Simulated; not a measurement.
## H-capped wurtzite InN nanowire along [0001], 12 atoms a period besides the caps

Levels: PBE (plane waves to 420 eV, PAW); PBE with spin-orbit coupling run with an electronic-structure code; r2SCAN (plane waves to 500 eV, PAW). Unmarked values and the geometry are of the first. Mesh 1×1×6. No spin polarisation. It repeats along c; a and b span vacuum. An idealised model, cut from the bulk lattice. Symmetry and one short period hold its shape; lower forms weren't sought. Values not marked SOC lack spin–orbit coupling. Buckling under compression is shut out by symmetry and the short period.

```
Quantity                                                                                  Result
---------------------------------------------------------  -------------------------------------
period along the axis (24 atoms)                                                         5.780 Å
largest distance between nuclei across the axis                                           7.66 Å
energy over the bulk wurtzite InN and H2 molecule          -114 meV per atom other than the caps
PBE gap                                                                     3.91 eV, direct at Γ
electron mass along the axis (PBE)                                                        6.9 mₑ
hole mass along the axis (PBE)                                                            4.2 mₑ
valence and conduction edges under the vacuum level (PBE)                       6.23 and 2.31 eV
PBE+SOC gap at this geometry                                                             3.89 eV
r2SCAN gap at this geometry                                                              4.32 eV
axial stiffness dF/dε                                                                      31 nN
```

```xyz
24
Lattice="17.5000 0.0000 0.0000 0.0000 18.5000 0.0000 0.0000 0.0000 5.7801" Properties=species:S:1:pos:R:3 pbc="T T T"
In     6.8672     8.1630    -0.0158
N      7.0639     8.2765     2.1707
In     6.8672    10.3370     2.8742
N      7.0639    10.2235     5.0607
In     8.7500     7.0759     2.8742
N      8.7500     7.3030     5.0607
In     8.7500    11.4241    -0.0158
N      8.7500    11.1970     2.1707
In    10.6328     8.1630    -0.0158
N     10.4361     8.2765     2.1707
In    10.6328    10.3370     2.8742
N     10.4361    10.2235     5.0607
H      5.4310     7.3338     5.2265
H      6.2240     7.7916     2.5127
H      5.4310    11.1662     2.3365
H      6.2240    10.7084     5.4028
H      8.7500     5.4176     2.3364
H      8.7500     6.3332     5.4028
H      8.7500    13.0824     5.2265
H      8.7500    12.1668     2.5127
H     12.0690     7.3338     5.2265
H     11.2760     7.7916     2.5127
H     12.0690    11.1662     2.3365
H     11.2760    10.7084     5.4028
```
